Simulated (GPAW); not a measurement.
Input and output of a self-consistent single point for a (001) slab of CaSi2 (cut from a parent of space group no. 166; 9 atoms in the cell) (GPAW).

Method of the run: PBE, GPAW PAW datasets PBE (gpaw-data 1.0.1) (plane waves; GPAW 25.7.0).

The change in words: atoms moved at random. Reference geometry:
```
CaSi2
1.0
    3.83826     0.00000     0.00000
   -1.91913     3.32403     0.00000
    0.00000     0.00000    28.87980
Ca Si
3 6
Direct
  0.00000   0.00000   0.68278
  0.66667   0.33333   0.31722
  0.33333   0.66667   0.50000
  0.66667   0.33333   0.75762
  0.00000   0.00000   0.24238
  0.33333   0.66667   0.39207
  0.66667   0.33333   0.42516
  0.00000   0.00000   0.57484
  0.33333   0.66667   0.60794
```

Reference input (self-consistent single point, DFT PBE, plane waves, GPAW PAW datasets PBE (gpaw-data 1.0.1)): mode = pw; ecut = 550 eV; xc = PBE; kpts = 8 8 1; mesh shift (steps) = 0 0 0; occupations.name = fermi-dirac; occupations.width = 0.1 eV; nbands = -15; symmetry.symmorphic = false; symmetry.tolerance = 0.0005; maxiter = 120. This run's input differs from it in these lines:

```diff
@@ -8,11 +8,11 @@
                     [0.000000, 0.000000, 28.879800]],
-              positions=[[0.000000, 0.000000, 19.718492],
-                         [1.919132, 1.108009, 9.161395],
-                         [-0.000002, 2.216021, 14.439900],
-                         [1.919132, 1.108009, 21.879799],
-                         [0.000000, 0.000000, 7.000001],
-                         [-0.000002, 2.216021, 11.322788],
-                         [1.919132, 1.108009, 12.278507],
-                         [0.000000, 0.000000, 16.601293],
-                         [-0.000002, 2.216021, 17.557099]],
+              positions=[[0.045919, -0.006678, 19.721207],
+                         [1.854231, 1.103023, 9.153279],
+                         [0.008062, 2.251149, 14.353636],
+                         [1.919846, 1.102232, 21.929501],
+                         [0.004339, -0.043196, 7.034946],
+                         [-0.015336, 2.159300, 11.279699],
+                         [1.913718, 1.127963, 12.290723],
+                         [-0.009056, -0.016956, 16.591792],
+                         [0.035665, 2.295256, 17.604462]],
               pbc=True)
```

Output, abridged:

```
     iter     time        total  log10-change:
                         energy   eigst   dens
iter:   1 --:--:--   -36.339988
iter:   2 --:--:--   -37.013550   -0.66  -1.12
iter:   3 --:--:--   -37.574866   -1.14  -1.11
iter:   4 --:--:--   -36.921089   -1.77  -1.06
iter:   5 --:--:--   -37.003072   -1.84  -1.23
iter:   6 --:--:--   -36.960166   -2.38  -1.44
iter:   7 --:--:--   -36.937700   -2.65  -1.70
iter:   8 --:--:--   -36.919715   -3.70  -1.88
iter:   9 --:--:--   -36.939289c  -3.29  -1.98
iter:  10 --:--:--   -36.912485c  -3.20  -1.82
iter:  11 --:--:--   -36.896651   -4.04  -1.99
iter:  12 --:--:--   -36.893871c  -4.64  -2.33
iter:  13 --:--:--   -36.893605c  -5.33  -2.53
iter:  14 --:--:--   -36.892926c  -5.10  -2.58
iter:  15 --:--:--   -36.892462c  -5.09  -2.71
iter:  16 --:--:--   -36.892343c  -5.06  -2.93
iter:  17 --:--:--   -36.892322c  -5.69  -3.11
iter:  18 --:--:--   -36.892334c  -6.56  -3.37
iter:  19 --:--:--   -36.892379c  -6.22  -3.40
iter:  20 --:--:--   -36.892375c  -6.96  -3.60
iter:  21 --:--:--   -36.892374c  -7.30  -3.78
iter:  22 --:--:--   -36.892369c  -7.67c -3.87
iter:  23 --:--:--   -36.892369c  -8.36c -3.94
iter:  24 --:--:--   -36.892369c  -8.14c -4.00
iter:  25 --:--:--   -36.892370c  -8.06c -4.13c
Converged after 25 iterations.

Dipole moment: (-0.372927, 0.987401, 0.004024) |e|*Ang

Energy contributions relative to reference atoms: (reference = -102850.673198)

Kinetic:        +28.031481
Potential:      -18.394451
External:        +0.000000
XC:             -44.712914
Entropy (-ST):   -0.219117
Local:           -1.706926
SIC:             +0.000000
--------------------------
Free energy:    -37.001928
Extrapolated:   -36.892370

Showing only first 2 kpts
 Kpt  Band  Eigenvalues  Occupancy
  0    25      1.40635    0.00147
  0    26      1.88561    0.00001
  0    27      2.54669    0.00000
  0    28      2.62198    0.00000

  1    25      1.18368    0.01353
  1    26      2.03333    0.00000
  1    27      2.17004    0.00000
  1    28      2.27794    0.00000

Fermi level: 0.68478

No gap
   [... lines left out ...]
  3 Si    0.04209    0.00079   -0.05370
  4 Si   -0.07267    0.04083   -0.13905
  5 Si    0.02409    0.60801    0.33336
  6 Si   -0.06884   -0.52704   -0.34009
  7 Si    0.42745    0.71597    0.04555
  8 Si   -0.39648   -0.76585   -0.56385

Stress tensor:
     0.007335    -0.000955     0.001255
    -0.000955     0.011751     0.002558
     0.001255     0.002558    -0.002740
Stress (GPa, Voigt): [ 1.1752  1.8827 -0.4389  0.4099  0.201  -0.153 ]
```

The run converged in 25 iterations. GPAW prints stress with tension positive. Against the reference run the free energy rises by 15.0 meV/atom and the largest force goes from 0.202 to 1.030 eV/Å.

The starting cell comes from a database of computed structures (which also holds hypothetical and non-ambient phases and stackings), without a prior relaxation at this level. The slab is cut from that crystal, and its faces are unrelaxed. For this run, on top of that: atoms moved at random. Spin polarisation is off, though cut faces can carry moments; the slab shows no gap. The two faces of the reference slab are equivalent by inversion; only the random displacements make them differ here. No dipole correction was used. Forces in this geometry exceed 1 eV/Å.

Cost on one core of a shared machine: roughly 6 min.
